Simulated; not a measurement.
# By hand: energy of one form of TaRu over another

We look at the energy of one form of TaRu over another. The value is E(A) − E(B), in meV per atom.

A: TaRu (P4/mmm), 2 atoms in the cell; this is a cell whose start was taken from, or built on, an entry of a structure database, and that this text hasn't matched to a measured one; spin state with PBE: run without spin.
```yaml
crystal:
  lattice:
    - [3.05742, 0.00000, 0.00000]
    - [0.00000, 3.05742, 0.00000]
    - [0.00000, 0.00000, 3.42249]
  atoms:
    - { symbol: Ta, position: [0.50000, 0.50000, 0.50000] }
    - { symbol: Ru, position: [0.00000, 0.00000, 0.00000] }
```

B: TaRu (CsCl type, Pm-3m), 2 atoms in the cell; this is a cell whose start was taken from, or built on, an entry of a structure database, and that this text hasn't matched to a measured one; spin state with PBE: run without spin.
```
CELL_PARAMETERS angstrom
      3.17470     0.00000     0.00000
      0.00000     3.17470     0.00000
      0.00000     0.00000     3.17470
ATOMIC_POSITIONS crystal
  Ta 0.50000 0.50000 0.50000
  Ru 0.00000 0.00000 0.00000
```

The program with PAW potentials; structures come from PBE relaxations, nuclei static, no net charge. The program runs with its PAW set soft_1. Other levels take these structures. The lattices are those relaxed with PBE, so at other levels the solids can be strained. A dispersion term (D3(BJ), or D4 for r2SCAN) was computed beside these levels and is taken off wherever the name lacks it. The runs are scalar-relativistic, without spin-orbit coupling. No phonons were computed, so the higher form may be unstable once its symmetry is let go.

Total energies of the cells in eV, at zero smearing width. They compare only within one column; the weights balance every element.

```
cell                 atoms  weight        r2SCAN
-------------------  -----  ------  ------------
A: TaRu (P4/mmm)         2      +1  -15836.62197
B: TaRu (CsCl type)      2      −1  -15836.54752
```

r2SCAN: (-15836.62197) − (-15836.54752) = -0.074 eV; dividing by 2 atoms gives -37 meV/atom.

What follows from the r2SCAN value: Against the thermal energy at 300 K, k_BT = 25.9 meV, the difference of 37.2 meV per atom is 1.4 k_BT. To turn the order at 1000 K, where k_BT = 86.2 meV, the higher one would need 0.43 k_B per atom more entropy.
